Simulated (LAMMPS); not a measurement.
One boundary with several potentials: a symmetric tilt boundary about [001] in Al (fcc), boundary plane (13 5 0) of one grain on (13 -5 0) of the other, Σ97.

Interatomic potentials used:
- EAM-type AlCu.eam.alloy: classical force field (static), pair style eam/alloy, file AlCu.eam.alloy (LAMMPS); Cai and Ye, Phys Rev B, 54, 8398-8410 (1996)
- EAM-type AlFe_mm.eam.fs: classical force field (static), pair style eam/fs, file AlFe_mm.eam.fs (LAMMPS); Mendelev, Srolovitz, Ackland and Han, J Mater Res 20, 208-218 (2005)
- EAM-type Al_mm.eam.fs: classical force field (static), pair style eam/fs, file Al_mm.eam.fs (LAMMPS)
- EAM-type NiAlH_jea.eam.alloy: classical force field (static), pair style eam/alloy, file NiAlH_jea.eam.alloy (LAMMPS); Moody and Baskes, Modell Sim Mater Sci Eng, 3, 289-307 (1995)

```csv
potential,energy,excess volume,lattice constant
EAM-type AlCu.eam.alloy,0.472 J/m²,0.37 Å,4.050 Å
EAM-type AlFe_mm.eam.fs,0.551 J/m²,0.46 Å,4.033 Å
EAM-type Al_mm.eam.fs,0.548 J/m²,0.43 Å,4.045 Å
EAM-type NiAlH_jea.eam.alloy,0.260 J/m²,0.53 Å,4.050 Å
```

Caution: the potential EAM-type AlFe_mm.eam.fs is made for dilute Fe in Al.

Caution: the potential EAM-type NiAlH_jea.eam.alloy is made for Ni, Ni3Al and hydrogen in them.
